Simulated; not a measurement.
Consider AlP in the zinc blende structure (space group F-43m, No. 216).

```yaml
crystal:
  lattice:
    - [0.00000, 2.73931, 2.73931]
    - [2.73931, 0.00000, 2.73931]
    - [2.73931, 2.73931, 0.00000]
  atoms:
    - { symbol: P, position: [0.25000, 0.25000, 0.25000] }
    - { symbol: Al, position: [0.00000, 0.00000, 0.00000] }
```

Levels (PAW): r2SCAN (500 eV, scalar-relativistic without spin-orbit coupling); HSE06 (420 eV, without spin-orbit coupling).

The geometry is relaxed with r2SCAN.

- r2SCAN lowest conduction level above the VBM at special points = X 1.93 eV; U 2.81 eV; K 2.81 eV; Γ 3.91 eV

Task: Predict the lowest conduction level above the VBM at special points from HSE06.

Result: The lowest conduction level above the VBM at special points goes from X 1.93 eV; U 2.81 eV; K 2.81 eV; Γ 3.91 eV to X 2.28 eV; U 3.20 eV; K 3.20 eV; Γ 4.15 eV.

Single points use the geometry relaxed with r2SCAN. HSE06 gaps are upper bounds (no full band path). The levels and masses belong to the bands next to the band gap. No phonon test of stability was made.
